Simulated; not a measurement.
Input and output of a self-consistent single point for LiMn2F6 (P4_2/mnm, 18 atoms in the cell) (unnamed code).

Computed with LDA (PW92), default PAW files made with PBE (plane waves; the unnamed code).

The change in words: lattice scaled by 1.03; basis.ecutwfc: 420 eV → 250 eV. Reference geometry:
```yaml
crystal:
  lattice:
    - [4.74525, 0.00000, 0.00000]
    - [0.00000, 4.74525, 0.00000]
    - [0.00000, 0.00000, 9.62002]
  atoms:
    - { symbol: Li, position: [0.00000, 0.00000, 0.00000] }
    - { symbol: Li, position: [0.50000, 0.50000, 0.50000] }
    - { symbol: Mn, position: [0.50000, 0.50000, 0.16592], spin: 4.0 }
    - { symbol: Mn, position: [0.50000, 0.50000, 0.83408], spin: 4.0 }
    - { symbol: Mn, position: [0.00000, 0.00000, 0.66592], spin: 4.0 }
    - { symbol: Mn, position: [0.00000, 0.00000, 0.33408], spin: 4.0 }
    - { symbol: F, position: [0.30326, 0.69674, 0.00000] }
    - { symbol: F, position: [0.69674, 0.30326, 0.00000] }
    - { symbol: F, position: [0.80326, 0.80326, 0.50000] }
    - { symbol: F, position: [0.19674, 0.19674, 0.50000] }
    - { symbol: F, position: [0.20261, 0.20261, 0.16733] }
    - { symbol: F, position: [0.79739, 0.79739, 0.83267] }
    - { symbol: F, position: [0.29739, 0.70261, 0.66733] }
    - { symbol: F, position: [0.70261, 0.29739, 0.33267] }
    - { symbol: F, position: [0.79739, 0.79739, 0.16733] }
    - { symbol: F, position: [0.20261, 0.20261, 0.83267] }
    - { symbol: F, position: [0.70261, 0.29739, 0.66733] }
    - { symbol: F, position: [0.29739, 0.70261, 0.33267] }
```
(The spins are starting values, not results.)

Reference input (self-consistent single point, DFT, LDA (PW92), plane waves, default PAW files made with PBE): basis.ecutwfc = 420 eV; kpoints.mp_grid.grid = 6 6 3; hamiltonian.xc = lda; hamiltonian.pseudopotentials = {kind: paw} (the program's default PAW files); magnetization.spin_polarized = true; scf.occupations.method = cold; scf.occupations.width = 0.2 eV. This run's input differs from it in these lines:

Unnamed-code input:
```diff
@@ -3,5 +3,5 @@
   lattice:
-    - [4.745247, 0.000000, 0.000000]
-    - [0.000000, 4.745247, 0.000000]
-    - [0.000000, 0.000000, 9.620018]
+    - [4.887604, 0.000000, 0.000000]
+    - [0.000000, 4.887604, 0.000000]
+    - [0.000000, 0.000000, 9.908619]
   atoms:
@@ -26,3 +26,3 @@
 basis:
-  ecutwfc: 420.0
+  ecutwfc: 250.0
 kpoints:
```

Output (repeated stretches shortened):

```
SCF iter   1: F=—  HF=-25288.139893 eV  |F-HF|=—  |Δ(HF+E_count)|=         —  Δρ=2.72e-1 (↑1.70e-1 ↓2.72e-1)  dr2=4.21e2  dr2_m=9.91e0  M=9.674 μB ∫|m|=10.276 μB  β_m=0.30  ethr=3.10e-3  ⟨swp⟩=5.0  Hψ=14056  notcnv=0  defer=181
Mixer restart at iter 1: flushing history
all-band conjugate gradients solve this SCF's bands
preconditioner: auto → Kerker (q_TF=auto, 2.529 Å⁻¹)
   [... lines left out ...]
SCF iter  15: F=—  HF=-25258.013766 eV  |F-HF|=—  |Δ(HF+E_count)|=   1.40e-7  S|Δr|=    0.00e0  Δρ=9.34e-6 (↑9.34e-6 ↓8.38e-6)  dr2=7.41e-7  dr2_m=6.36e-9  M=18.000 μB ∫|m|=18.112 μB  β_m=0.79  ethr=1.21e-9  ⟨swp⟩=2.0  Hψ=5769  notcnv=0  defer=474
SCF iter  16: F=-25258.013766 eV  HF=-25258.013766 eV  |F-HF|=1.10e-8  |Δ(HF+E_count)|=   1.34e-7  S|Δr|=    0.00e0  Δρ=2.08e-6 (↑1.67e-6 ↓2.08e-6)  dr2=4.05e-8  dr2_m=2.44e-9  M=18.000 μB ∫|m|=18.112 μB  ethr=6.67e-11  ⟨swp⟩=9.9  Hψ=18368  notcnv=0
SCF 1 converged in 16 iterations: F = -25258.013766 eV  dr2 = 4.05e-8
Stability not checked (fill_not_monotonic)
Magnetization: 18.0000 μB (84.0000 up, 66.0000 down)
Absolute magnetization: 18.1194 μB (∫|ρ↑−ρ↓|, with the PAW one-centre terms)
Spin contamination: 0.1201 ħ² per cell (⟨S²⟩ above its minimum at these occupations)
Per-site moments (μB) at R_I (Å): [(0.0023186574419477627, 0.8646694060167669), (0.0023186574419466347, 0.8646694060167669), (3.831957428878699, 0.8479521661267044), (3.831957428878699, 0.8479521661267044), (3.8319574288786997, 0.8479521661267044), [...]
Free energy (F): -25258.013766 eV
   [... lines left out ...]
Fermi energy:    3.088935 eV
   [... lines left out ...]
  atom  18  F     -0.52729978     0.52729978    -0.77066359
--- Stress (GPa, compression-positive) ---
      -19.718491       0.000000       0.000000
        0.000000     -19.718491       0.000000
        0.000000       0.000000     -18.519213
  P = ⅓ Tr σ = -19.3187 GPa (-193.187 kbar)
  The stress holds the Pulay correction. Without it, at fixed plane waves, as pw.x and ABINIT print it: P = -155.9846 GPa
```

The run converged in 16 iterations. Against the reference run the free energy rises by 2.48 eV/atom, the pressure goes from -11.31 to -19.32 GPa, the largest force goes from 0.619 to 1.149 eV/Å and the size of the net moment stays at 1.00 μB/atom.

The starting cell comes from a database of computed structures (which also holds hypothetical and non-ambient phases and stackings), without a prior relaxation at this level. Its lattice was rescaled by a random factor within 2.5 % of one. For this run, on top of that: lattice scaled by 1.03. The magnetic order is ferromagnetic, as reached from the typed start; others were not searched systematically. Forces in this geometry exceed 1 eV/Å. The unnamed code's pressure includes its estimate of the finite-basis (Pulay) stress. Without the estimate this run gives -155.98 GPa. The cutoff lies below the one recommended for these files: most of the rise in energy is basis-set error, not the cost of stretching the lattice, and the pressure and forces are unconverged too.
